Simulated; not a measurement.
# ZrO2 (Pbca, No. 61, 24 atoms in the cell; start mp-1190186; a measured phase of this formula has another space group)

Calculation: r²SCAN (PAW).

Run with plane-wave cutoff 560 eV, 8×4×6 k mesh (along the axes of the cell as run), Fermi–Dirac smearing 0.01 eV, scalar-relativistic PAW data made under PBE.

Cell (relaxed with PBEsol):

```cif
data_O16Zr8
_chemical_formula_sum 'Zr8 O16'
_space_group_name_H-M_alt 'P 1'
_space_group_IT_number 1
_cell_length_a 5.07147
_cell_length_b 10.04378
_cell_length_c 5.24857
_cell_angle_alpha 90.000
_cell_angle_beta 90.000
_cell_angle_gamma 90.000
loop_
_space_group_symop_operation_xyz
  'x, y, z'
loop_
_atom_site_label
_atom_site_type_symbol
_atom_site_fract_x
_atom_site_fract_y
_atom_site_fract_z
_atom_site_occupancy
Zr1 Zr 0.75258 0.38469 0.96503 1
Zr2 Zr 0.24742 0.61531 0.03497 1
Zr3 Zr 0.74742 0.61531 0.46503 1
Zr4 Zr 0.25258 0.38469 0.53497 1
Zr5 Zr 0.25258 0.11531 0.03497 1
Zr6 Zr 0.74742 0.88469 0.96503 1
Zr7 Zr 0.24742 0.88469 0.53497 1
Zr8 Zr 0.75258 0.11531 0.46503 1
O1 O 0.62789 0.29014 0.62497 1
O2 O 0.37211 0.70986 0.37503 1
O3 O 0.87211 0.70986 0.12497 1
O4 O 0.12789 0.29014 0.87503 1
O5 O 0.12789 0.20986 0.37503 1
O6 O 0.87211 0.79014 0.62497 1
O7 O 0.37211 0.79014 0.87503 1
O8 O 0.62789 0.20986 0.12497 1
O9 O 0.99770 0.47741 0.26121 1
O10 O 0.00230 0.52259 0.73879 1
O11 O 0.50230 0.52259 0.76121 1
O12 O 0.49770 0.47741 0.23879 1
O13 O 0.49770 0.02259 0.73879 1
O14 O 0.50230 0.97741 0.26121 1
O15 O 0.00230 0.97741 0.23879 1
O16 O 0.99770 0.02259 0.76121 1
```

```json
{
  "band_gap": "4.32 eV",
  "smallest_direct_gap_on_the_k_points_sampled": "4.46 eV"
}
```

Note: cell and atoms aren't relaxed at this level (largest force component 0.06 eV/Å, pressure 3.6 GPa).

Spin–orbit coupling is not included.

Static lattice: no zero-point or thermal effects.

A start named mp-… is a Materials Project structure, which need not be a measured phase.
